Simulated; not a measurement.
```
CELL_PARAMETERS angstrom
      3.11346     0.00000     0.00000
     -1.55673     2.69633     0.00000
      0.00000     0.00000    47.44981
ATOMIC_POSITIONS crystal
  Al 0.00000 0.00000 0.99904
  N  0.00000 0.00000 0.03916
  Al 0.33333 0.66667 0.05266
  N  0.33333 0.66667 0.09276
  Al 0.66667 0.33333 0.10626
  N  0.66667 0.33333 0.14637
  Al 0.00000 0.00000 0.15978
  N  0.00000 0.00000 0.19966
  Ga 0.33333 0.66667 0.21470
  N  0.33333 0.66667 0.25598
  Ga 0.66667 0.33333 0.27078
  N  0.66667 0.33333 0.31209
  Ga 0.00000 0.00000 0.32690
  N  0.00000 0.00000 0.36821
  Ga 0.33333 0.66667 0.38302
  N  0.33333 0.66667 0.42433
  Ga 0.66667 0.33333 0.43914
  N  0.66667 0.33333 0.48046
  Ga 0.00000 0.00000 0.49526
  N  0.00000 0.00000 0.53658
  Ga 0.33333 0.66667 0.55139
  N  0.33333 0.66667 0.59270
  Ga 0.66667 0.33333 0.60751
  N  0.66667 0.33333 0.64882
  Ga 0.00000 0.00000 0.66363
  N  0.00000 0.00000 0.70494
  Ga 0.33333 0.66667 0.71975
  N  0.33333 0.66667 0.76106
  Ga 0.66667 0.33333 0.77587
  N  0.66667 0.33333 0.81718
  Ga 0.00000 0.00000 0.83199
  N  0.00000 0.00000 0.87331
  Ga 0.33333 0.66667 0.88812
  N  0.33333 0.66667 0.92942
  Ga 0.66667 0.33333 0.94432
  N  0.66667 0.33333 0.98589
```

Levels used, each named beside its values: PBE (plane waves to 420 eV, PAW); HSE06 (plane waves to 420 eV, PAW). Geometries and values that name no level are of the first. Scalar-relativistic, without spin–orbit coupling; PBE gaps are too small against experiment. Its k-point mesh 9×9×1, Fermi–Dirac width 0.01 eV. HSE06 ran on meshes of its own (9×9×3); its edges and gaps are taken over the mesh and over extra points off it, mostly where PBE has its edges.

Problem. This cell holds two materials in layers. Name them, and give its gap and band alignment.

Solution. A (111) superlattice of 4 double layers of AlN and 14 of GaN (both in the zinc blende type), in-plane lattice that of AlN; the cell holds Al4N18Ga14 (AlN and GaN held in this type, which need not be the stable form). Offsets are the edge of GaN less that of AlN.
The strain of bulk GaN held on this lattice, in plane and along the normal is -3.20 %, then +1.39 % and the PBE gap of the superlattice over the mesh and listed points off it comes out as 1.74 eV. The slope of the mean potential energy in AlN comes out as +1.9 MV/cm × e. The slope of the mean potential energy in GaN is -0.7 MV/cm × e and the valence offset, GaN less AlN (PBE) is +0.94 eV. The conduction offset, GaN less AlN (PBE) is -0.69 eV. The alignment (PBE) is type I (straddling), the valence offset, GaN less AlN (HSE06 edges on the PBE line-up) comes out as +1.02 eV and the conduction offset, GaN less AlN (HSE06 edges on the PBE line-up) is -0.56 eV. The alignment (HSE06 edges on the PBE line-up) is type I (straddling).
